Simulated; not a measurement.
EuNbO₄ (C2/c, No. 15; structure not from a measured cell) was calculated with PBEsol (plane waves, PAW).

Numerical settings: plane-wave cutoff 520 eV, 12×12×14 k mesh (along the axes of the cell as run), Fermi–Dirac smearing 0.05 eV, spin-polarised start, scalar-relativistic PAW data made under PBE.

Cell (relaxed with PBEsol):

```
EuNbO4
1.0
    3.54055    -5.51189     0.00999
    3.54055     5.51189     0.00999
   -3.34630     0.00000     3.84662
Eu Nb O
2 2 8
Direct
  0.87083   0.12917   0.25000
  0.12917   0.87083   0.75000
  0.39627   0.60373   0.25000
  0.60373   0.39627   0.75000
  0.55430   0.13336   0.83638
  0.44570   0.86664   0.16362
  0.86664   0.44570   0.66362
  0.13336   0.55430   0.33638
  0.77016   0.70975   0.20211
  0.22984   0.29025   0.79789
  0.29025   0.22984   0.29789
  0.70975   0.77016   0.70211
```

Task: Estimate the magnetic moment (largest site, within a sphere) that the calculation returns.

Result: 
- magnetic moment (largest site, within a sphere) = 5.95 μB

Note: the magnetic order was assumed, not searched for or taken from measurement; the 4f shell is treated without U or exact exchange, so its levels and filling can be wrong; this level leaves the solid without a gap, although one is measured.

Moments are spin moments.

Spin–orbit coupling is not included.

Static lattice: no zero-point or thermal effects.

Cost on a shared machine: around 19 core-minutes (rough).

The program is a quantum-chemistry and plane-wave code.
